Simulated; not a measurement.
For ZnS (R3m, No. 160, 36 atoms in the primitive cell, 108 in the hexagonal cell that a and c describe; start mp-1198139; a measured phase of this formula has another space group), PBE (plane waves, PAW) gives:

| Property | Value |
|---|---|
| lattice parameter a | 3.848 Å |
| c axis length | 169.825 Å |
| cohesive energy | 2.91 eV/atom |

Task: What does r²SCAN+rVV10 (PAW) give for the same quantities?

Result: 
- lattice constant a: 3.795 Å (decreases by 1.4 %)
- lattice parameter c: 167.526 Å (shrinks by 1.4 %)
- cohesive energy: 3.35 eV/atom (goes up by 0.44 eV/atom)

Changes are worked out from the printed values.

Unless a cell is named, each level is at its own relaxed cell.

Caveats: the relaxation could not lower the start's symmetry, so the cell can be a saddle point above a distorted one (PBE, r²SCAN+rVV10). The program's density-functional and Hartree–Fock values are scalar-relativistic unless marked +SOC, with PAW data made under PBE.

A start named mp-… is a Materials Project structure, which need not be a measured phase.

The program is a first-principles code.
